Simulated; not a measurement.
Input and output of a self-consistent single point for VFe (P4mm, 2 atoms in the cell) (unnamed code).

Method of the run: PBEsol, default PAW files made with PBE (plane waves; the unnamed code).

The change in words: lattice scaled by 0.98; basis.ecutrho_ratio: default → 12. Reference geometry:
```
VFe
1.0
    2.92481     0.00000     0.00000
    0.00000     2.92481     0.00000
    0.00000     0.00000     2.92481
V Fe
1 1
Cartesian
  1.46241   1.46241   1.51241
  0.00000   0.00000   0.00000
```
Moments meant for the start (each program seeds them in its own way; μB, in the order of the atoms V Fe): 2.0 4.0.

Reference input (self-consistent single point, DFT, PBEsol, plane waves, default PAW files made with PBE): basis.ecutwfc = 30.9 Ry; kpoints.mp_grid.grid = 9 9 9; hamiltonian.xc = pbesol; hamiltonian.pseudopotentials = {kind: paw} (the program's default PAW files); magnetization.spin_polarized = true; scf.occupations.method = gaussian; scf.occupations.width = 0.0073 Ry. This run's input differs from it in these lines:

Unnamed-code input:
```diff
@@ -2,5 +2,5 @@
   lattice:
-    - [2.924812, 0.000000, 0.000000]
-    - [0.000000, 2.924812, 0.000000]
-    - [0.000000, 0.000000, 2.924812]
+    - [2.866316, 0.000000, 0.000000]
+    - [0.000000, 2.866316, 0.000000]
+    - [0.000000, 0.000000, 2.866316]
   atoms:
@@ -10,2 +10,3 @@
   ecutwfc: 30.9 Ry
+  ecutrho_ratio: 12
 kpoints:
```

Output (repeated stretches shortened):

```
SCF iter   1: F=—  HF=-7337.415307 eV  |F-HF|=—  |Δ(HF+E_count)|=         —  Δρ=3.11e-1 (↑3.11e-1 ↓1.84e-1)  dr2=4.10e0  dr2_m=1.29e1  M=0.941 μB ∫|m|=1.314 μB  β_m=0.30  ethr=3.10e-3  ⟨swp⟩=4.0  Hψ=11803  notcnv=0
Mixer restart at iter 1: flushing history
all-band conjugate gradients solve this SCF's bands
preconditioner: auto → none
   [... lines left out ...]
SCF iter  12: F=—  HF=-7334.452063 eV  |F-HF|=—  |Δ(HF+E_count)|=   1.15e-7  Δρ=1.03e-5 (↑1.03e-5 ↓4.06e-6)  dr2=4.75e-8  dr2_m=2.27e-9  M=0.775 μB ∫|m|=1.327 μB  β_m=0.74  ethr=2.23e-10  ⟨swp⟩=2.0  Hψ=4748  notcnv=0  defer=314
SCF iter  13: F=-7334.452063 eV  HF=-7334.452063 eV  |F-HF|=2.20e-8  |Δ(HF+E_count)|=  9.15e-10  Δρ=5.27e-6 (↑5.27e-6 ↓4.64e-6)  dr2=2.36e-8  dr2_m=5.41e-11  M=0.775 μB ∫|m|=1.327 μB  ethr=1.64e-10  ⟨swp⟩=6.7  Hψ=12583  notcnv=0
SCF 1 converged in 13 iterations: F = -7334.452063 eV  dr2 = 2.36e-8
WARN: the starting moments were not kept: 1 of 2 ended reversed and 1 kept their direction, counting a site from 0.1 μB …
Magnetization: 0.7752 μB (14.8876 up, 14.1124 down)
   [... lines left out ...]
Absolute magnetization: 1.3267 μB (∫|ρ↑−ρ↓|, with the PAW one-centre terms)
Free energy (F): -7334.452063 eV
Fermi energy:    18.930065 eV
   [... lines left out ...]
  atom   2  Fe    -0.00000000     0.00000000     0.18071934
--- Stress (GPa, compression-positive) ---
       -6.001014       0.000000       0.000000
        0.000000      -6.001014       0.000000
        0.000000       0.000000      -6.070734
  P = ⅓ Tr σ = -6.0243 GPa (-60.243 kbar)
  The stress holds the Pulay correction. Without it, at fixed plane waves, as pw.x and ABINIT print it: P = -6.1171 GPa
```

The run converged in 13 iterations. Against the reference run the free energy goes down by 52.4 meV/atom, the pressure goes from -16.05 to -6.02 GPa, the largest force goes from 0.139 to 0.181 eV/Å and the size of the net moment hardly changes (0.40 to 0.39 μB/atom).

The starting cell comes from a database of computed structures (which also holds hypothetical and non-ambient phases and stackings), without a prior relaxation at this level. Its lattice was rescaled by up to half a per cent. One atom was moved a little off its site on purpose. For this run, on top of that: lattice scaled by 0.98. The moments of V and Fe were started parallel, but both runs ended with V antiparallel to Fe (here -0.18 and 1.04 μB, in the reference run -0.40 and 1.33 μB), hence the program's warning that a starting moment was not kept. The unnamed code's pressure includes its estimate of the finite-basis (Pulay) stress.
